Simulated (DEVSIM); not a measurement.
Device: abrupt In0.49Ga0.51P p-n junction, at 250 K.

```tsv
layer (left to right)	material	thickness (μm)	Nd (cm⁻³)	Na (cm⁻³)	τn (s)	τp (s)
1	In0.49Ga0.51P	0.990	-	1.4e18	3.9e-10	3.9e-10
2	In0.49Ga0.51P	34.0	9.4e14	-	3.9e-10	3.9e-10
```

Left contact: ohmic. Right contact: ohmic. Voltage is applied to the left contact. Recombination: SRH at mid-gap, Auger. Mobility is constant in doping.

The device is made up for the run: typed textbook-type constants, with dimensions and the other settings drawn at random. Values at 300 K; Nc and Nv go as T^1.5, mobilities as T to minus their exponent, the gap by Varshni's rule with the affinity fixed.

| parameter | In0.49Ga0.51P |
|---|---|
| gap (eV) | 1.89 |
| affinity (eV) | 4 |
| permittivity | 11.8 |
| Nc (cm⁻³) | 9e17 |
| Nv (cm⁻³) | 1.3e19 |
| μn (cm²/Vs) | 1500 |
| μp (cm²/Vs) | 80 |
| T exponent of μn | 1.66 |
| T exponent of μp | 2 |
| Cn (cm⁶/s) | 3e-30 |
| Cp (cm⁶/s) | 3e-30 |
| Varshni α (eV/K) | 0.0005 |
| Varshni β (K) | 250 |

DEVSIM, 1D drift-diffusion, Boltzmann statistics, complete ionisation; no tunnelling, impact ionisation, image-force lowering or self-heating.

Task: Tabulate band edges, carrier densities and field at -20.0 V on the left contact.

Result: Energies count from the Fermi level of the right contact; mesh points crowd at the junctions.

```json
[
 {"x (μm)": "0.000", "Ec (eV)": "21.867", "Ev (eV)": "19.958", "n (cm⁻³)": "< 1e2", "p (cm⁻³)": "1.4e18", "field (V/cm)": "≈ 0"},
 {"x (μm)": "0.03182", "Ec (eV)": "21.867", "Ev (eV)": "19.958", "n (cm⁻³)": "< 1e2", "p (cm⁻³)": "1.4e18", "field (V/cm)": "≈ 0"},
 {"x (μm)": "0.1037", "Ec (eV)": "21.867", "Ev (eV)": "19.958", "n (cm⁻³)": "< 1e2", "p (cm⁻³)": "1.4e18", "field (V/cm)": "≈ 0"},
 {"x (μm)": "0.2549", "Ec (eV)": "21.867", "Ev (eV)": "19.958", "n (cm⁻³)": "< 1e2", "p (cm⁻³)": "1.4e18", "field (V/cm)": "≈ 0"},
 {"x (μm)": "0.6887", "Ec (eV)": "21.867", "Ev (eV)": "19.958", "n (cm⁻³)": "< 1e2", "p (cm⁻³)": "1.4e18", "field (V/cm)": "≈ 0"},
 {"x (μm)": "0.8707", "Ec (eV)": "21.867", "Ev (eV)": "19.958", "n (cm⁻³)": "< 1e2", "p (cm⁻³)": "1.4e18", "field (V/cm)": "≈ 0"},
 {"x (μm)": "0.9513", "Ec (eV)": "21.867", "Ev (eV)": "19.958", "n (cm⁻³)": "< 1e2", "p (cm⁻³)": "1.4e18", "field (V/cm)": "≈ 0"},
 {"x (μm)": "0.9931", "Ec (eV)": "21.801", "Ev (eV)": "19.891", "n (cm⁻³)": "< 1e2", "p (cm⁻³)": "6.3e16", "field (V/cm)": "-82000"},
 {"x (μm)": "1.030", "Ec (eV)": "21.510", "Ev (eV)": "19.601", "n (cm⁻³)": "< 1e2", "p (cm⁻³)": "9.0e10", "field (V/cm)": "-78000"},
 {"x (μm)": "1.117", "Ec (eV)": "20.837", "Ev (eV)": "18.927", "n (cm⁻³)": "< 1e2", "p (cm⁻³)": "< 1e2", "field (V/cm)": "-77000"},
 {"x (μm)": "1.320", "Ec (eV)": "19.294", "Ev (eV)": "17.384", "n (cm⁻³)": "< 1e2", "p (cm⁻³)": "< 1e2", "field (V/cm)": "-74000"},
 {"x (μm)": "2.031", "Ec (eV)": "14.380", "Ev (eV)": "12.471", "n (cm⁻³)": "< 1e2", "p (cm⁻³)": "< 1e2", "field (V/cm)": "-64000"},
 {"x (μm)": "3.472", "Ec (eV)": "6.649", "Ev (eV)": "4.739", "n (cm⁻³)": "< 1e2", "p (cm⁻³)": "< 1e2", "field (V/cm)": "-43000"},
 {"x (μm)": "6.865", "Ec (eV)": "0.143", "Ev (eV)": "-1.767", "n (cm⁻³)": "9.1e14", "p (cm⁻³)": "< 1e2", "field (V/cm)": "-84"},
 {"x (μm)": "19.32", "Ec (eV)": "0.142", "Ev (eV)": "-1.767", "n (cm⁻³)": "9.4e14", "p (cm⁻³)": "< 1e2", "field (V/cm)": "≈ 0"},
 {"x (μm)": "28.07", "Ec (eV)": "0.142", "Ev (eV)": "-1.767", "n (cm⁻³)": "9.4e14", "p (cm⁻³)": "< 1e2", "field (V/cm)": "≈ 0"},
 {"x (μm)": "32.06", "Ec (eV)": "0.142", "Ev (eV)": "-1.767", "n (cm⁻³)": "9.4e14", "p (cm⁻³)": "< 1e2", "field (V/cm)": "≈ 0"},
 {"x (μm)": "33.76", "Ec (eV)": "0.142", "Ev (eV)": "-1.767", "n (cm⁻³)": "9.4e14", "p (cm⁻³)": "< 1e2", "field (V/cm)": "≈ 0"},
 {"x (μm)": "34.61", "Ec (eV)": "0.142", "Ev (eV)": "-1.767", "n (cm⁻³)": "9.4e14", "p (cm⁻³)": "< 1e2", "field (V/cm)": "≈ 0"},
 {"x (μm)": "34.84", "Ec (eV)": "0.142", "Ev (eV)": "-1.767", "n (cm⁻³)": "9.4e14", "p (cm⁻³)": "< 1e2", "field (V/cm)": "≈ 0"},
 {"x (μm)": "34.94", "Ec (eV)": "0.142", "Ev (eV)": "-1.767", "n (cm⁻³)": "9.4e14", "p (cm⁻³)": "< 1e2", "field (V/cm)": "≈ 0"},
 {"x (μm)": "34.99", "Ec (eV)": "0.142", "Ev (eV)": "-1.767", "n (cm⁻³)": "9.4e14", "p (cm⁻³)": "< 1e2", "field (V/cm)": "≈ 0"}
]
```
